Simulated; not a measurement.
The parent structure is TaN in the rock salt structure (space group Fm-3m, No. 225; relaxed with 0.1 eV smearing).

```yaml
crystal:
  lattice:
    - [0.00000, 2.20876, 2.20876]
    - [2.20876, 0.00000, 2.20876]
    - [2.20876, 2.20876, 0.00000]
  atoms:
    - { symbol: N, position: [0.00000, 0.00000, 0.00000] }
    - { symbol: Ta, position: [0.50000, 0.50000, 0.50000] }
```

Cartesian axes are those of the cell as printed.

The values are results of Kohn–Sham DFT with the PBE functional, run with PAW and 420 eV plane waves, no spin-orbit coupling, not measurements.

Base values:

The shortest interatomic distance is 2.209 Å, the pressure comes out as 0.0 GPa and the band gap is zero.

One thing is altered: strain tensor (xx, yy, zz, yz, xz, xy) = (−1.02, −0.39, −0.78, +0.17, +0.05, +0.27) %; the atoms relax in the strained cell.

**Question.** Predict the new energy relative to the base.

**Answer.** The energy rises by 6.0 meV/atom.

**Question.** Estimate the effect on the shortest interatomic distance.

**Answer.** The shortest interatomic distance shrinks by 0.023 Å (2.209 Å → 2.186 Å).

**Question.** What does the calculation give for the pressure after the change?

**Answer.** The pressure (mean of the normal stresses, compression positive) goes from zero to 7.6 GPa.

**Question.** What does the calculation give for the band gap after the change?

**Answer.** The band gap remains zero.

No phonon test of stability was made. The final runs are not spin-polarised. This is not the structure that TaN has at room temperature and ambient pressure.
